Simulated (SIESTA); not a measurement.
Input and output of a self-consistent single point for CsCaBr₃ (Pm-3m, 5 atoms in the cell) (SIESTA).

Level of theory: LDA PW92, numerical atomic orbitals DZP, PseudoDojo LDA standard norm-conserving potentials (rewritten from UPF to PSML) (SIESTA).

```yaml
crystal:
  lattice:
    - [5.58365, 0.00000, 0.00000]
    - [0.00000, 5.58365, 0.00000]
    - [0.00000, 0.00000, 5.58365]
  atoms:
    - { symbol: Cs, position: [0.00000, 0.00000, 0.00000] }
    - { symbol: Ca, position: [0.50000, 0.50000, 0.50000] }
    - { symbol: Br, position: [0.50000, 0.00000, 0.50000] }
    - { symbol: Br, position: [0.00000, 0.50000, 0.50000] }
    - { symbol: Br, position: [0.50000, 0.50000, 0.00000] }
```

Reference input (self-consistent single point, DFT, GGA PBEsol, numerical atomic orbitals DZP, PseudoDojo PBEsol standard norm-conserving potentials (rewritten from UPF to PSML)): XC.functional = GGA; XC.authors = PBEsol; potentials = PseudoDojo PBEsol standard; PAO.BasisSize = DZP; PAO.EnergyShift = 0.005 Ry; MeshCutoff = 350 Ry; kgrid.MonkhorstPack = 3 3 3; OccupationFunction = FD; ElectronicTemperature = 10 K; MaxSCFIterations = 150; SCF.Mixer.Method = Broyden; SCF.Mixer.Weight = 0.25. This run's input differs from it in these lines:

```diff
@@ -1,2 +1,2 @@
-# files in the folder: Cs.psml Ca.psml Br.psml (PseudoDojo PBEsol standard)
+# files in the folder: Cs.psml Ca.psml Br.psml (PseudoDojo LDA standard)
 SystemName  CsCaBr3
@@ -26,4 +26,4 @@
 
-XC.functional                GGA
-XC.authors                   PBEsol
+XC.functional                LDA
+XC.authors                   PW92
 PAO.BasisSize                DZP
```

The program printed (abridged):

```
        iscf     Eharris(eV)        E_KS(eV)     FreeEng(eV)     dDmax    Ef(eV) dHmax(eV)
   scf:    1    -2981.777612    -2984.819686    -2984.819686  1.726074 -2.775669  3.012561
   scf:    2    -2985.210747    -2985.027294    -2985.027294  0.059295 -3.434125  2.005297
   scf:    3    -2985.190993    -2985.128363    -2985.128363  0.080467 -4.425682  0.488808
   scf:    4    -2985.134287    -2985.131713    -2985.131713  0.016938 -4.714190  0.038861
   scf:    5    -2985.131727    -2985.131721    -2985.131721  0.000940 -4.736351  0.017273
   scf:    6    -2985.131736    -2985.131729    -2985.131729  0.000614 -4.734229  0.008680
   scf:    7    -2985.131733    -2985.131731    -2985.131731  0.000389 -4.732796  0.003140
   scf:    8    -2985.131732    -2985.131732    -2985.131732  0.000181 -4.731848  0.000854
   scf:    9    -2985.131732    -2985.131732    -2985.131732  0.000064 -4.731645  0.000415
SCF Convergence by DM+H criterion
max |DM_out - DM_in|         :     0.0000635751
max |H_out - H_in|      (eV) :     0.0004150827
SCF cycle converged after 9 iterations

Using DM_out to compute the final energy and forces

siesta: E_KS(eV) =            -2985.1317

siesta: E_KS - E_eggbox =     -2985.1317

siesta: Atomic forces (eV/Ang):
     1   -0.000000    0.000000   -0.000000
     2    0.000000    0.000000   -0.000000
     3    0.000000    0.000000   -0.000000
     4   -0.000000   -0.000000   -0.000000
     5   -0.000000   -0.000000    0.000000
   Tot   -0.000000    0.000000   -0.000000
   Max    0.000000
   Res    0.000000    sqrt( Sum f_i^2 / 3N )
   Max    0.000000    constrained

Stress tensor Voigt[x,y,z,yz,xz,xy] (kbar):      -16.34      -16.34      -16.34        0.00       -0.00        0.00
   [... lines left out ...]
siesta: FreeEng =     -2985.131732
   [... lines left out ...]
siesta:    -0.010201    0.000000   -0.000000
siesta:     0.000000   -0.010201    0.000000
siesta:    -0.000000    0.000000   -0.010201

siesta: Cell volume =        174.082279 Ang**3

siesta: Pressure (static):
siesta:                Solid            Molecule  Units
siesta:           0.00011110          0.00011110  Ry/Bohr**3
siesta:           0.01020094          0.01020094  eV/Ang**3
siesta:          16.34371093         16.34371093  kBar
```

The run converged in 9 iterations. Against the reference run the pressure goes from 3.07 to 1.63 GPa and the gap on the mesh goes from 4.575 to 4.341 eV.

The starting cell comes from a database of computed structures (which also holds hypothetical and non-ambient phases and stackings), without a prior relaxation at this level. Its lattice was rescaled by a random factor within 2.5 % of one. Values carry the incompleteness of an atom-centred basis. The basis of the alkali or alkaline-earth atoms may lack their empty d shell, which can raise the gap.
